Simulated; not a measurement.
The parent structure is WSe2 (space group P6_3/mmc, No. 194; a = 3.230 Å, c = 12.411 Å; layered, stacked along the Cartesian z axis). Axes: x lies along a and z along c of the hexagonal cell.

The values are results of PBEsol-D3(BJ) (plane waves to 420 eV, PAW, no spin-orbit coupling), not measurements.

For the base:

| Item | Value |
|---|---|
| Band gap | 0.67 eV |
| Pressure | 0.00 GPa |
| Valence-band top at Γ | 0.00, -0.78, -1.48 eV |

Now apply this change: uniaxial strain ε_xx = +3.00 %, all other strain components held at zero; the atoms relax in the strained cell.

### Question
Predict the new band gap, pressure and valence-band top at Γ.

### Answer
The band gap grows by 0.05 eV to 0.72 eV; the pressure (mean of the normal stresses, compression positive) goes from zero to -2.60 GPa; the valence-band top at Γ (three highest levels, from the VBM) changes from 0.00, -0.78, -1.48 eV to 0.00, -0.75, -1.32 eV.

With W present, leaving out spin-orbit coupling can change the band edges. Stability against distortions was not tested.

The program is a first-principles code.
